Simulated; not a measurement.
The structure below was relaxed with PBE-D3(BJ) (PAW; 420 eV plane waves; no spin-orbit coupling).

```xyz
6
Lattice="3.6570 0.0000 0.0000 -1.8285 3.1670 0.0000 0.0000 0.0000 13.2070" Properties=species:S:1:pos:R:3 pbc="T T T"
S      0.0000     2.1114     5.1184
Sn     0.0000     0.0000     6.6035
S      1.8285     1.0557     8.0886
S      1.8285     1.0557    11.7219
Sn     0.0000     0.0000     0.0000
S      0.0000     2.1114     1.4851
```

Find the space group and the Wyckoff positions.

Space group P6₃/mmc (No. 194); a = 3.6570 Å, b = 3.6570 Å, c = 13.2070 Å, α = 90.00°, β = 90.00°, γ = 120.00°

```json
[
 {"atom": "S", "site": "4f", "symmetry": "3m.", "x": "0.3333", "y": "0.6667", "z": "0.1124"},
 {"atom": "Sn", "site": "2a", "symmetry": "-3m.", "x": "0.0000", "y": "0.0000", "z": "0.0000"}
]
```

Describe the coordination.

The crystal has 6 atoms in its conventional cell. Lattice parameters: a = b = 3.6570 Å, c = 13.2070 Å, α = β = 90.00°, γ = 120.00°. S is surrounded by 3 Sn at 2.581 Å (trigonal pyramidal). Sn sees 6 S at 2.581 Å (octahedral). (Neighbours: up to the widest gap in distance over summed covalent radii, below 1.35, at either atom; cation-cation and far metal-metal contacts left out.)

Whether these cells are dynamically stable was not tested. The cell was made from SnS2 in the CdI2 type structure (space group P-3m1, No. 164; layered, stacked along the Cartesian z axis) by this change: the layers are restacked (two layers a cell, second turned by 180° and not shifted, start P6_3/mmc; a/√3 is a third of the long diagonal of a hexagonal layer's cell, and shifts in brackets are in units of the in-plane vectors) and relaxed.
